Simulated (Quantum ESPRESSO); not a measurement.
Quantum ESPRESSO run on TiSi2 (C2, 6 atoms in the cell): self-consistent single point.

Computed with PBE, GBRV 1.5 ultrasoft (PBE) pseudopotentials (plane waves; Quantum ESPRESSO 7.5).

```
TiSi2
1.0
    0.00000     4.12987     4.27569
    2.39668     0.00000     4.27569
    2.39668     4.12987     0.00000
Ti Si
2 4
Cartesian
  2.39668   4.12987   4.32569
  3.59502   6.19480   6.41353
  2.39668   6.91695   4.27569
  2.39668   1.34279   4.27569
  1.19834   3.40772   2.13784
  1.19834   0.72215   2.13784
```

Reference input (self-consistent single point, DFT, PBE, plane waves, GBRV 1.5 ultrasoft (PBE) pseudopotentials): ecutwfc = 50 Ry; ecutrho = 400 Ry; occupations = smearing; smearing = gaussian; degauss = 0.0073499 Ry; potentials = {Ti: ti_pbe_v1.4.uspp.F.UPF, Si: si_pbe_v1.uspp.F.UPF}; K_POINTS = automatic 4 4 4 0 0 0; conv_thr = 1e-09 Ry; mixing_beta = 0.3. This run's input differs from it in these lines:

```diff
@@ -33,3 +33,3 @@
 K_POINTS {automatic}
-4 4 4  0 0 0
+6 6 6  1 1 1
 CELL_PARAMETERS {angstrom}
```

Output, abridged:

```
     Self-consistent Calculation

     iteration #  1     ecut=    50.00 Ry     beta= 0.30

     Threshold (ethr) on eigenvalues was too large:
     Diagonalizing with lowered threshold

     negative rho (up, down):  2.352E-03 0.000E+00

     total energy              =    -277.12172496 Ry
     estimated scf accuracy    <       0.27992061 Ry

     iteration #  2     ecut=    50.00 Ry     beta= 0.30

     negative rho (up, down):  1.997E-03 0.000E+00

     total energy              =    -277.12908081 Ry
     estimated scf accuracy    <       0.05937766 Ry

     iteration #  3     ecut=    50.00 Ry     beta= 0.30

     negative rho (up, down):  1.599E-03 0.000E+00

     total energy              =    -277.12973352 Ry
     estimated scf accuracy    <       0.01435807 Ry

   [... 9 blocks of this kind left out ...]

     iteration # 13     ecut=    50.00 Ry     beta= 0.30

     negative rho (up, down):  1.333E-03 0.000E+00

     total energy              =    -277.13302057 Ry
     estimated scf accuracy    <          1.6E-09 Ry

     iteration # 14     ecut=    50.00 Ry     beta= 0.30

     negative rho (up, down):  1.333E-03 0.000E+00
     End of self-consistent calculation

     Number of k-points >= 100: set verbosity='high' to print the bands.

     the Fermi energy is    12.4830 ev

!    total energy              =    -277.13302057 Ry
     estimated scf accuracy    <          9.2E-10 Ry
     smearing contrib. (-TS)   =      -0.00082239 Ry
     internal energy E=F+TS    =    -277.13219818 Ry

     convergence has been achieved in  14 iterations

     negative rho (up, down):  1.333E-03 0.000E+00

     Forces acting on atoms (cartesian axes, Ry/au):

     atom    1 type  1   force =     0.00000000    0.00000000   -0.02785294
     atom    2 type  1   force =     0.00000000    0.00000000    0.00238483
     atom    3 type  2   force =     0.00013578   -0.00085640    0.00149437
     atom    4 type  2   force =    -0.00013578    0.00085640    0.00149437
   [... lines left out ...]
     Total force =     0.033349     Total SCF correction =     0.000006
   [... lines left out ...]

     negative rho (up, down):  1.333E-03 0.000E+00
          total   stress  (Ry/bohr**3)                   (kbar)     P=        7.64
   0.00007589  -0.00003597   0.00000000           11.16       -5.29        0.00
  -0.00003597   0.00000462  -0.00000000           -5.29        0.68       -0.00
   0.00000000  -0.00000000   0.00007532            0.00       -0.00       11.08

   JOB DONE.
```

The run converged in 14 iterations. Against the reference run the free energy goes up by 9.1 meV/atom, the pressure goes from 0.63 to 0.76 GPa and the largest force goes from 0.686 to 0.716 eV/Å.

The starting cell comes from a database of computed structures (which also holds hypothetical and non-ambient phases and stackings), without a prior relaxation at this level. Its lattice was rescaled by up to half a per cent. One atom was moved a little off its site on purpose. Spin polarisation is off.

Cost on one core of a shared machine: roughly 10 min.
